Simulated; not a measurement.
The reference is Al2CdS4 (space group I-4, No. 82).

```
CELL_PARAMETERS angstrom
     -2.76063     2.76063     5.07689
      2.76063    -2.76063     5.07689
      2.76063     2.76063    -5.07689
ATOMIC_POSITIONS crystal
  Al 0.50000 0.50000 0.00000
  Al 0.25000 0.75000 0.50000
  Cd 0.00000 0.00000 0.00000
  S  0.40417 0.86393 0.99603
  S  0.86790 0.40814 0.00397
  S  0.13607 0.13210 0.54024
  S  0.59186 0.59583 0.45976
```

Cartesian axes are those of the cell as printed.

Method: PBEsol (plane waves to 420 eV, PAW, no SOC).

For the base:

| Quantity | Value |
|---|---|
| Electron mass | 0.36 mₑ along c, 0.23 mₑ across (at Γ) |
| Band gap | 2.82 eV |

Now apply this change: uniaxial strain ε_xx = +2.25 %, all other strain components held at zero; the atoms relax in the strained cell.

Question: What happens to the energy relative to the base, electron mass, band gap and largest internal atomic displacement?

Answer: The energy increases by 2.0 meV/atom; the electron mass becomes 0.33 mₑ along z, 0.23 mₑ across (at Γ) (base: 0.36 mₑ along c, 0.23 mₑ across (at Γ)); the band gap shrinks by 0.14 eV to 2.68 eV; the largest internal atomic displacement amounts to 0.033 Å.

Effective masses come from finite differences of ±0.01 Å⁻¹. Whether these cells are dynamically stable was not tested.

The program is a first-principles code.
